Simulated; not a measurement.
Terminations of the (100) surface of germanium, measured from the surface '1 pair of surface atoms bonded, H on every dangling bond'. Atoms come from or go to: C: graphite, Cl: ½ Cl2(g), Ga: alpha gallium, Ge: germanium, H: ½ H2(g), N: ½ N2(g), P: black phosphorus, Sb: rhombohedral Sb, Si: silicon, Sn: beta tin. ΔE is the energy of forming the row's surface from that one (negative: more stable at these reservoirs); the vacuum level's shift is aligned on the shared bottom. No zero-point or thermal terms. These are constructed structures in small cells; real faces may alloy, dewet or reconstruct in larger ones, and not all known structures of the face are among them. Slabs of about 17 Å with all that they carry, Fermi-Dirac smearing of 0.025 eV. Bottom of the slabs: built like the top, H on every dangling bond, free. Relaxed from the named starts with such symmetry as they have, on meshes of like density; energies extrapolated to zero smearing; no spin-orbit coupling, no U. Spin-polarised runs, if any, are marked in brackets, and their order is one that fits the cell; the others ran without spin. Where a second, spin-polarised start was run, the lower counts. A dash marks a value that is undefined for that row (no clear gap, or no work function of a gapped slab) or was not read reliably on its mesh.

Computed with PBE (plane waves to 420 eV, PAW).

| surface | atoms added per 1x1 | ΔE per 1x1 (eV) | shift of the vacuum level (eV) | work function (eV) |
|---|---|---|---|---|
| 1 pair of surface atoms bonded, NH2 on every dangling bond | +1 H, +1 N | -0.69 | -0.28 | – |
| 1 pair of surface atoms bonded, Si on all atoms bonded under the surface atoms, no caps | -1 Ge, -1 H, +1 Si | … | 0.08 | – |
| 1 pair of surface atoms bonded, Si on the surface atoms and those under them, no caps | -2 Ge, -1 H, +2 Si | … | 0.22 | – |
| 1 pair of surface atoms bonded, Sn on one of 2 atoms of the third shell, H on every dangling bond | -0.5 Ge, +0.5 Sn | 0.03 | -0.06 | – |
| 1 pair of surface atoms bonded, P on one of 2 atoms of the third shell, no caps [spin start, no net moment] | -0.5 Ge, -1 H, +0.5 P | 0.71 | 0.25 | – |
| 1 pair of surface atoms bonded, C on one of 2 atoms under the surface, Cl on every dangling bond (like top atoms buckled by 1.0 Å) | +0.5 C, +1 Cl, -0.5 Ge, -1 H | -0.12 | 1.62 | – |
| 1 pair of surface atoms bonded, Si on one of 2 surface atoms, H on every dangling bond | -0.5 Ge, +0.5 Si | -0.03 | -0.01 | – |
| 1 pair of surface atoms bonded, Sn on one of 2 atoms of the third shell, Cl on every dangling bond | +1 Cl, -0.5 Ge, -1 H, +0.5 Sn | -1.36 | 1.48 | – |
| 1 pair of surface atoms bonded, Ga on one of 2 surface atoms, no caps [spin start, no net moment] | +0.5 Ga, -0.5 Ge, -1 H | 0.39 | 0.05 | 4.63 |
| 1 pair of surface atoms bonded, Ga on one of 2 surface atoms (three bonds, no cap there), Cl on every dangling bond elsewhere | +0.5 Cl, +0.5 Ga, -0.5 Ge, -1 H | -0.58 | 0.79 | – |
| 1 pair of surface atoms bonded, C on one of 2 atoms of the third shell, Cl on every dangling bond | +0.5 C, +1 Cl, -0.5 Ge, -1 H | … | 1.63 | 6.14 |
| 1 pair of surface atoms bonded, Sb on one of 2 atoms of the third shell, no caps [spin start, no net moment] | -0.5 Ge, -1 H, +0.5 Sb | … | 0.31 | 4.55 |

Q: Complete the blanks.

A: 
- 1 pair of surface atoms bonded, Si on all atoms bonded under the surface atoms, no caps, ΔE per 1x1 (eV): 0.66
- 1 pair of surface atoms bonded, Si on the surface atoms and those under them, no caps, ΔE per 1x1 (eV): 0.92
- 1 pair of surface atoms bonded, C on one of 2 atoms of the third shell, Cl on every dangling bond, ΔE per 1x1 (eV): 0.28
- 1 pair of surface atoms bonded, Sb on one of 2 atoms of the third shell, no caps [spin start, no net moment], ΔE per 1x1 (eV): 0.69
